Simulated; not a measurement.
## wurtzite GaN (0 0 1) on Li3N (0 0 1) (film strained to the substrate, started from cuts of the bulks and a machine-learned relaxation; metallic at this level, with no gap by band count)

A periodic stack without vacuum, wurtzite GaN (0 0 1) on Li3N (0 0 1) (film strained to the substrate, started from cuts of the bulks and a machine-learned relaxation; metallic at this level, with no gap by band count): substrate slab Li33N12, film Ga24N24, surface cells [[-1, 1], [-2, -1]] and [[0, -2], [2, 0]], film strained by -2.2 and -2.2 %, outermost planes LiN/LiN and N/Ga as cut, which need not be the usual terminations and can put a slab off its formula.

The start was prepared with a machine-learned potential, and the result is one local minimum, with the in-plane cell held and forces under 0.04 eV/Å; the film can end far from its bulk form.

The numbers are results of PBE (plane waves to 420 eV, PAW), not measurements. Spin–orbit coupling is left out; the runs are not spin-polarised, and as the substrate slab is short of Li against Li3N, the cell has an odd number of electrons (591), which rules out a gap without spin polarisation, so the metallic result says nothing of a stoichiometric junction; PBE gaps are too small against experiment. Its k-point mesh 4×4×1, Fermi–Dirac width 0.05 eV.

- interface area = 34.3 Å²
- period = 29.76 Å
- gaps between the outermost planes at the two interfaces = 1.07 and 1.90 Å
- Ga–Li contacts across the interfaces within 1.22 times the sum of covalent radii = 21, mean 2.75 Å
- Li–N contacts across the interfaces within 1.22 times the sum of covalent radii = 6, mean 2.07 Å
- Ga–N contacts across the interfaces within 1.22 times the sum of covalent radii = 3, mean 1.97 Å
- N–N contacts across the interfaces within 1.22 times the sum of covalent radii = 1, mean 1.51 Å
- two interfaces = unlike

```xyz
93
Lattice="6.2918 -0.0021 0.1210 3.1439 5.4451 0.2600 -0.2093 -0.2637 29.7749" Properties=species:S:1:pos:R:3 pbc="T T T"
Li     7.5371     1.9943     1.1922
Li     4.3608    -0.5629     1.0313
Li     3.7351     3.4574     1.1707
Li     5.2115     1.6280     1.1597
Li     2.0624    -0.1881     1.1084
Li     8.2823     3.2874     4.7770
N      5.9618     3.4417     1.1182
N      3.2721     1.3791     0.9912
N      0.1120     0.0806     0.8810
Li     6.0374     3.3384     3.0406
Li     3.1936     1.4082     2.9160
Li    -0.0099    -0.1002     2.7983
Li     7.2373     1.4706     5.0313
Li     4.0866    -0.3771     4.9392
Li     4.0580     3.2731     5.0776
Li     5.1284     1.4635     4.8305
Li     1.9876    -0.3535     4.6743
Li     8.3026     3.0817     8.6568
N      6.1762     3.2727     4.9321
N      3.0337     1.4609     4.8062
N     -0.1088    -0.3471     4.6807
Li     6.1879     3.1738     6.8932
Li     2.9478     1.3810     6.7708
Li    -0.1622    -0.4200     6.6506
Li     7.1354     1.2668     9.0469
Li     3.9982    -0.5071     8.6554
Li     3.9317     3.0645     9.6887
Li     5.0103     1.4448     8.5209
Li     1.8071    -0.6222     8.3788
Li     8.2109     2.6932    12.1163
N      6.1591     3.1189     8.7911
N      2.9241     1.2334     8.6649
N     -0.2443    -0.4767     8.5541
Li     6.1025     3.5787    10.7022
Li     3.3311     0.9232    10.6143
Li    -0.7116    -0.8106    10.4829
Li    10.0716     2.9004    13.8035
Li     5.1819     1.5790    12.1038
Li     4.6908     4.6326    12.2642
Li     6.6005     3.3343    13.5073
Li     2.9186     0.5449    13.1370
Li     8.4795     5.0192    13.4488
N      7.0118     4.7567    12.0420
N      3.8338     2.9471    11.6791
N      0.6732     1.1354    13.1239
Ga     5.2998     1.9534    15.5726
Ga     2.1698     1.9709    15.5150
Ga     6.8761     4.6940    15.7092
Ga     3.7487     4.6657    15.6294
Ga     3.6821     0.9514    18.1444
Ga     0.5388     0.9474    18.1140
Ga     5.2581     3.6731    18.2725
Ga     2.1098     3.6783    18.2113
N      5.2812     1.8735    17.5567
N      2.1110     1.8802    17.4960
N      6.8406     4.6068    17.6937
N      3.6979     4.6167    17.6179
N      3.7534     1.0941    14.8238
N      0.6151     1.0814    14.6299
N      5.3153     3.7895    14.9366
N      2.1759     3.7919    14.8769
Ga     5.2009     1.7582    20.8561
Ga     2.0564     1.7612    20.8020
Ga     6.7775     4.4822    20.9848
Ga     3.6305     4.4738    20.9331
Ga     3.5758     0.7614    23.4374
Ga     0.4212     0.7417    23.3750
Ga     5.1632     3.4661    23.5673
Ga     2.0028     3.4723    23.5194
N      5.1628     1.6808    22.8343
N      2.0075     1.6836    22.7867
N      6.7417     4.4111    22.9732
N      3.5931     4.3932    22.9173
N      3.6407     0.8782    20.1320
N      0.4976     0.8712    20.0875
N      5.2168     3.5972    20.2609
N      2.0714     3.5985    20.2000
Ga     5.0966     1.5520    26.1992
Ga     1.9047     1.5303    26.0716
Ga     6.6709     4.3310    26.2674
Ga     3.5701     4.2506    26.2023
Ga     3.3790     0.7351    28.8571
Ga     0.1998     0.3647    28.7820
Ga     5.2564     3.2417    28.9850
Ga     1.9057     3.2814    28.4882
N      5.0568     1.4744    28.1682
N      1.7544     1.4421    28.0628
N      6.6761     4.3539    28.2651
N      3.5964     4.0832    28.1924
N      3.5279     0.7122    25.4172
N      0.3620     0.6444    25.3527
N      5.1509     3.3826    25.5460
N      1.9630     3.3947    25.5200
```
